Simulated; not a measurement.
Convergence test for a (001) slab of MgTl (cut from a parent of space group no. 221; 6 atoms in the cell)

```xyz
6
Lattice="3.6280 0.0000 0.0000 0.0000 3.6280 0.0000 0.0000 0.0000 25.0700" Properties=species:S:1:pos:R:3 pbc="T T T"
Mg     0.0000     0.0000     9.8140
Mg     0.0000     0.0000    13.4420
Mg     0.0000     0.0000    17.0700
Tl     1.8140     1.8140     8.0000
Tl     1.8140     1.8140    11.6280
Tl     1.8140     1.8140    15.2560
```

Method: PBE (plane waves, PAW).

The starting cell comes from a database of published, mostly measured structures (it also holds non-ambient and calculated ones), without a prior relaxation at this level. The slab is cut from that crystal, and its faces are unrelaxed.

Held fixed: hamiltonian.xc = pbe; hamiltonian.pseudopotentials = {kind: paw} (the program's default PAW files); scf.occupations.method = gaussian; scf.occupations.width = 0.2 eV; efield.axis = 3; efield.dipole_correction = true.

ΔF is the free energy per atom less that of the last row (22 22 1).

The series runs over kpoints.mp_grid.grid = 1 1 1; 2 2 1; 3 3 1; 4 4 1; 5 5 1; 6 6 1; 7 7 1; 9 9 1; 10 10 1; 12 12 1; 14 14 1; 18 18 1; 22 22 1.

**Question.** From which setting on does the largest force stay within 0.005 eV/Å of the last one?

**Answer.** From kpoints.mp_grid.grid = 18 18 1 on; the one before it is off by 0.012 eV/Å. Only the last setting checks this, so the series should go further.

```json
[
 {"kpoints.mp_grid.grid": "1 1 1", "ΔF (meV/atom)": "196.7", "largest force (eV/Å)": "4.707", "k-points": "1", "iterations": "21"},
 {"kpoints.mp_grid.grid": "2 2 1", "ΔF (meV/atom)": "-285.4", "largest force (eV/Å)": "0.238", "k-points": "3", "iterations": "10"},
 {"kpoints.mp_grid.grid": "3 3 1", "ΔF (meV/atom)": "-10.7", "largest force (eV/Å)": "0.391", "k-points": "3", "iterations": "9"},
 {"kpoints.mp_grid.grid": "4 4 1", "ΔF (meV/atom)": "58.9", "largest force (eV/Å)": "0.343", "k-points": "6", "iterations": "8"},
 {"kpoints.mp_grid.grid": "5 5 1", "ΔF (meV/atom)": "9.4", "largest force (eV/Å)": "0.372", "k-points": "6", "iterations": "8"},
 {"kpoints.mp_grid.grid": "6 6 1", "ΔF (meV/atom)": "-6.0", "largest force (eV/Å)": "0.318", "k-points": "10", "iterations": "7"},
 {"kpoints.mp_grid.grid": "7 7 1", "ΔF (meV/atom)": "7.3", "largest force (eV/Å)": "0.285", "k-points": "10", "iterations": "7"},
 {"kpoints.mp_grid.grid": "9 9 1", "ΔF (meV/atom)": "0.96", "largest force (eV/Å)": "0.310", "k-points": "15", "iterations": "7"},
 {"kpoints.mp_grid.grid": "10 10 1", "ΔF (meV/atom)": "2.3", "largest force (eV/Å)": "0.269", "k-points": "21", "iterations": "7"},
 {"kpoints.mp_grid.grid": "12 12 1", "ΔF (meV/atom)": "-1.83", "largest force (eV/Å)": "0.321", "k-points": "28", "iterations": "6"},
 {"kpoints.mp_grid.grid": "14 14 1", "ΔF (meV/atom)": "1.86", "largest force (eV/Å)": "0.287", "k-points": "36", "iterations": "7"},
 {"kpoints.mp_grid.grid": "18 18 1", "ΔF (meV/atom)": "1.28", "largest force (eV/Å)": "0.301", "k-points": "55", "iterations": "7"},
 {"kpoints.mp_grid.grid": "22 22 1", "ΔF (meV/atom)": "0.00", "largest force (eV/Å)": "0.299", "k-points": "78", "iterations": "6"}
]
```

Keys are those of the program.
